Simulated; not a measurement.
A calculation on SnSeS (P3m1, No. 156, 3 atoms in the cell; start mp-1218912) returned lattice constant a 3.715 Å, lattice parameter c 5.801 Å, bulk modulus 29.6 GPa, cohesive energy 4.15 eV/atom.

Task: Which level of theory produced these numbers?
(A) r²SCAN
(B) LDA
(C) PBE
(D) PBEsol

Result: B, LDA

The others give: PBEsol 3.734 Å, 6.108 Å, 14.5 GPa, 3.69 eV/atom; PBE 3.787 Å, 6.960 Å, 2.69 GPa, 3.30 eV/atom; r²SCAN 3.758 Å, 6.395 Å, 12.6 GPa, 3.36 eV/atom.

Unless a cell is named, each level is at its own relaxed cell (LDA 23.11, PBE 28.82, PBEsol 24.58, r²SCAN 26.07 Å³/atom).

Caveats: the bulk modulus is −V dP/dV from two relaxed cells at ±2 % in volume (PBEsol, PBE, r²SCAN, LDA); the relaxation could not lower the start's symmetry, so the cell can be a saddle point above a distorted one (PBEsol, PBE, r²SCAN, LDA). The program's density-functional and Hartree–Fock values are scalar-relativistic unless marked +SOC, with PAW data made under PBE.

A start named mp-… is a Materials Project structure, which need not be a measured phase.
